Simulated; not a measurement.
We consider Li₃Sb (Fm-3m, No. 225, 4 atoms in the cell; start mp-2074), described by G0W0@HSE06 (hard PAW, contour deformation, complete-basis limit).

Run with largest k mesh 6×6×6 (not extrapolated in the mesh).

Cell (relaxed with PBEsol):

```cif
data_Li3Sb
_chemical_formula_sum 'Li3 Sb1'
_space_group_name_H-M_alt 'P 1'
_space_group_IT_number 1
_cell_length_a 4.58961
_cell_length_b 4.58961
_cell_length_c 4.58961
_cell_angle_alpha 60.000
_cell_angle_beta 60.000
_cell_angle_gamma 60.000
loop_
_space_group_symop_operation_xyz
  'x, y, z'
loop_
_atom_site_label
_atom_site_type_symbol
_atom_site_fract_x
_atom_site_fract_y
_atom_site_fract_z
_atom_site_occupancy
Li1 Li 0.50000 0.50000 0.50000 1
Li2 Li 0.75000 0.75000 0.75000 1
Li3 Li 0.25000 0.25000 0.25000 1
Sb1 Sb 0.00000 0.00000 0.00000 1
```

Give the computed band gap.


- band gap = 1.66 eV

Note: GW on a hybrid start was not checked against another program; the gap holds a correction of +0.11 eV to the complete basis.

Spin–orbit coupling is not included; with these elements it can move the gap by several tenths of an eV or more.

A start named mp-… is a Materials Project structure, which need not be a measured phase.
